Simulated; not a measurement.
Structure of liquid or glassy (it is in mid-quench) C$_{54}$Ti$_{6}$ (periodic cell): The frame is taken from the quench, at a set temperature of 2610 K (mean kinetic temperature of the ramp that ends there 3009 K), run with the CHGNet potential and a short-range wall. The volume is set by the preparation, not predicted. It is a model cell: composition and starting density were chosen by hand, and all elements were melted together. Levels lie close to the Fermi energy in this frame, and no moments were tried. The stretch lasted under a few ps.

```yaml
crystal:
  lattice:
    - [8.77474, 0.00000, 0.00000]
    - [0.00000, 8.77474, 0.00000]
    - [0.00000, 0.00000, 8.77474]
  atoms:
    - { symbol: C, position: [0.10674, 0.15835, 0.74232] }
    - { symbol: C, position: [0.97614, 0.91917, 0.70027] }
    - { symbol: C, position: [0.06631, 0.45185, 0.31309] }
    - { symbol: C, position: [0.79097, 0.50220, 0.32226] }
    - { symbol: C, position: [0.53827, 0.23042, 0.50720] }
    - { symbol: C, position: [0.36821, 0.58221, 0.03876] }
    - { symbol: C, position: [0.12312, 0.07237, 0.03783] }
    - { symbol: C, position: [0.38247, 0.23698, 0.49180] }
    - { symbol: C, position: [0.10207, 0.84971, 0.66349] }
    - { symbol: C, position: [0.97836, 0.40696, 0.92948] }
    - { symbol: C, position: [0.62866, 0.70114, 0.53263] }
    - { symbol: C, position: [0.83865, 0.33784, 0.94829] }
    - { symbol: C, position: [0.08106, 0.64841, 0.05216] }
    - { symbol: C, position: [0.92306, 0.59536, 0.68125] }
    - { symbol: C, position: [0.82085, 0.82393, 0.68433] }
    - { symbol: C, position: [0.37658, 0.96401, 0.32457] }
    - { symbol: C, position: [0.23931, 0.43242, 0.62994] }
    - { symbol: C, position: [0.59646, 0.84615, 0.13467] }
    - { symbol: C, position: [0.63436, 0.99586, 0.02784] }
    - { symbol: C, position: [0.55252, 0.37921, 0.00206] }
    - { symbol: C, position: [0.70279, 0.28589, 0.97130] }
    - { symbol: C, position: [0.99173, 0.79529, 0.11001] }
    - { symbol: C, position: [0.03669, 0.96036, 0.00984] }
    - { symbol: C, position: [0.53752, 0.72154, 0.38998] }
    - { symbol: C, position: [0.23544, 0.63327, 0.10093] }
    - { symbol: C, position: [0.49324, 0.88395, 0.28016] }
    - { symbol: C, position: [0.70901, 0.12857, 0.96656] }
    - { symbol: C, position: [0.99576, 0.51039, 0.05873] }
    - { symbol: C, position: [0.39949, 0.63833, 0.41362] }
    - { symbol: C, position: [0.38544, 0.41689, 0.72527] }
    - { symbol: C, position: [0.26527, 0.07852, 0.68544] }
    - { symbol: C, position: [0.19155, 0.39551, 0.34778] }
    - { symbol: C, position: [0.80539, 0.69107, 0.60247] }
    - { symbol: C, position: [0.47624, 0.48961, 0.00053] }
    - { symbol: C, position: [0.78194, 0.36685, 0.41261] }
    - { symbol: C, position: [0.38168, 0.07723, 0.45217] }
    - { symbol: C, position: [0.38359, 0.81570, 0.63449] }
    - { symbol: C, position: [0.96824, 0.06832, 0.69987] }
    - { symbol: C, position: [0.68589, 0.86248, 0.76282] }
    - { symbol: C, position: [0.09870, 0.36773, 0.70533] }
    - { symbol: C, position: [0.61175, 0.97479, 0.86998] }
    - { symbol: C, position: [0.65594, 0.60463, 0.28748] }
    - { symbol: C, position: [0.93221, 0.46041, 0.21764] }
    - { symbol: C, position: [0.54209, 0.80423, 0.64840] }
    - { symbol: C, position: [0.70449, 0.72149, 0.16218] }
    - { symbol: C, position: [0.31645, 0.68884, 0.53261] }
    - { symbol: C, position: [0.19309, 0.58188, 0.60470] }
    - { symbol: C, position: [0.27691, 0.35116, 0.49505] }
    - { symbol: C, position: [0.27655, 0.92459, 0.68304] }
    - { symbol: C, position: [0.82957, 0.79916, 0.15440] }
    - { symbol: C, position: [0.97089, 0.46489, 0.74586] }
    - { symbol: C, position: [0.46992, 0.29123, 0.79730] }
    - { symbol: C, position: [0.06851, 0.67862, 0.65714] }
    - { symbol: C, position: [0.66155, 0.31220, 0.45991] }
    - { symbol: Ti, position: [0.85118, 0.01337, 0.14315] }
    - { symbol: Ti, position: [0.81031, 0.24516, 0.72358] }
    - { symbol: Ti, position: [0.49526, 0.06900, 0.67361] }
    - { symbol: Ti, position: [0.62792, 0.46176, 0.70652] }
    - { symbol: Ti, position: [0.20785, 0.21465, 0.91165] }
    - { symbol: Ti, position: [0.40982, 0.47535, 0.27195] }
```

Method: PBE, scalar-relativistic without spin-orbit coupling (plane waves to 420 eV, PAW). Sampling: one k-point at (1/4, 1/4, 1/4); Fermi-Dirac width 0.1 eV; no spin polarisation. One k-point is coarse where levels lie close to the Fermi energy, as here: forces can move by some tenths of an eV/Å on a denser mesh.

Problem. What static pressure (without the ions' kinetic part) does the frame have on this sampling and cutoff?

Solution. 0.10 GPa

Problem. Give the DFT forces beside those of the CHGNet potential, and the mean absolute difference of the components.

Solution. 
```csv
atom,Fx,Fy,Fz,Fx CHGNet,Fy CHGNet,Fz CHGNet
C1,-1.77,-1.77,-6.02,-1.64,-0.94,-6.42
C2,-4.91,-2.18,-0.06,-5.42,-1.83,-0.10
C3,-4.74,-0.54,-3.03,-3.82,-0.66,-2.32
C4,0.16,-0.81,-2.24,0.14,-1.08,-1.70
C5,3.49,0.19,-0.36,2.87,1.18,0.20
C6,-3.81,1.48,1.58,-3.77,2.16,1.80
C7,0.06,-0.03,1.58,0.02,0.16,1.15
C8,-0.49,-2.70,-1.99,-0.27,-2.62,-1.68
C9,4.31,-5.49,0.14,5.56,-5.52,-0.16
C10,-1.61,2.32,0.19,-2.12,1.89,-0.59
C11,-0.57,1.44,3.82,0.08,1.31,4.45
C12,3.33,0.42,-1.96,3.17,1.24,-0.97
C13,-0.36,3.07,2.78,-0.10,2.05,2.50
C14,0.50,4.68,-2.87,0.21,3.62,-2.30
C15,0.90,3.97,2.50,1.40,3.34,1.70
C16,-0.18,4.91,3.75,0.57,3.30,2.74
C17,-0.50,-1.81,1.96,-0.30,-0.91,2.46
C18,-2.67,4.14,2.80,-1.95,2.76,1.49
C19,-1.15,-3.62,0.49,-1.42,-2.04,0.40
C20,7.88,-9.62,-1.35,8.61,-10.99,-1.26
C21,-4.92,1.54,1.56,-4.75,1.10,1.86
C22,-0.70,-0.11,-1.89,-0.30,1.48,-2.36
C23,-1.53,-4.17,2.91,-1.09,-4.58,2.12
C24,4.11,-2.63,-1.61,3.81,-2.45,-2.04
C25,2.28,-0.95,-2.97,1.13,-1.01,-2.05
C26,3.82,-4.10,-2.32,3.80,-4.18,-1.84
C27,0.09,-2.82,0.62,0.04,-2.09,1.38
C28,-0.15,-0.12,0.83,-0.47,-0.07,0.94
C29,-1.03,0.90,1.70,-0.46,1.17,0.99
C30,2.87,-1.82,1.62,2.42,-2.30,1.31
C31,-1.54,1.64,3.52,-2.54,2.45,2.86
C32,3.54,-1.98,3.53,2.69,-1.39,2.40
C33,-1.87,-1.78,-1.11,-2.15,-0.71,-0.84
C34,-4.52,7.81,1.74,-3.93,7.82,0.51
C35,2.61,3.29,-1.03,2.47,3.11,-1.04
C36,0.60,-1.69,-4.50,-1.41,-1.04,-3.15
C37,0.19,-1.77,-0.74,0.22,-1.62,-1.29
C38,-0.08,6.26,1.30,0.37,5.81,1.33
C39,-3.91,1.50,-2.01,-4.74,1.04,-1.11
C40,0.38,-2.33,1.36,-0.74,-2.56,0.32
C41,1.78,0.26,-1.90,1.50,-0.95,-1.29
C42,1.86,1.21,-3.32,0.90,1.64,-1.65
C43,1.49,2.82,1.49,1.83,2.54,1.77
C44,4.31,-1.60,0.61,4.49,-1.10,-0.07
C45,-5.39,-1.90,2.57,-4.76,-0.78,1.26
C46,-1.20,-1.21,2.32,-1.65,-1.65,2.66
C47,0.29,8.57,-0.46,0.89,7.91,-1.33
C48,-1.86,1.46,-5.35,-0.95,0.35,-4.12
C49,-6.40,-2.71,-0.54,-6.11,-3.02,0.00
C50,8.53,0.59,-2.21,6.81,-1.21,-0.64
C51,-0.20,-6.77,2.65,0.98,-6.00,2.88
C52,-2.59,2.23,-1.39,-2.56,1.97,-1.60
C53,3.93,-0.02,-0.88,3.74,0.46,-0.87
C54,-4.45,-2.44,3.33,-3.52,-1.98,2.20
Ti55,-0.13,0.57,-0.61,-0.07,1.47,0.17
Ti56,0.63,-1.13,0.34,1.23,-0.95,-0.22
Ti57,-0.56,1.40,0.67,0.01,0.60,0.83
Ti58,-2.49,0.25,-0.58,-2.21,0.84,-0.96
Ti59,4.33,4.44,0.36,3.99,3.88,0.81
Ti60,-0.02,-0.73,-1.33,-0.74,-0.43,-1.53
```
(forces in eV/Å)
Mean absolute difference 0.577 eV/Å against an r.m.s. DFT component of 2.88 eV/Å.
